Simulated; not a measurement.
cubic perovskite SrTiO3, (001) cell, strained to SrHfO3 (untilted and non-polar, as the cell's symmetry holds it, where a distortion can lie lower; ending in P4/mmm with a mean c/a of 0.92, so no longer cubic; held in plane at the lattice of SrHfO3): strain +5.43 and +5.43 % in plane, -2.81 % along the normal after relaxing.

```yaml
crystal:
  lattice:
    - [4.15038, 0.00000, 0.00000]
    - [0.00000, 4.15038, 0.00000]
    - [0.00000, 0.00000, 3.82570]
  atoms:
    - { symbol: Sr, position: [0.00000, 0.00000, 0.00000] }
    - { symbol: O, position: [0.50000, 0.50000, 0.00000] }
    - { symbol: Ti, position: [0.50000, 0.50000, 0.50000] }
    - { symbol: O, position: [0.50000, 0.00000, 0.50000] }
    - { symbol: O, position: [0.00000, 0.50000, 0.50000] }
```

Values marked by level come from PBE (plane waves to 420 eV, PAW); r2SCAN (plane waves to 500 eV, PAW); PBE with spin-orbit coupling (plane waves to 420 eV, PAW); HSE06 (plane waves to 420 eV, PAW). Geometries and values that name no level are of the first. Values not marked SOC have no spin–orbit coupling; the runs are not spin-polarised; PBE gaps are too small against experiment. Its k-point mesh 8×8×8, Fermi–Dirac width 0.01 eV. HSE06 ran on meshes of its own (5×5×5); its edges and gaps are taken over the mesh and over extra points off it, mostly where PBE has its edges.

All levels ran on one geometry.

```tsv
level	mesh	gap (eV)	valence edge over the mean potential (eV)	conduction edge (eV)
PBE	8×8×8	1.62	5.11	6.73
r2SCAN	8×8×8	1.96	4.78	6.74
HSE06	5×5×5	3.04	4.09	7.13
PBE+SOC	8×8×8	1.61	5.12	6.73
```
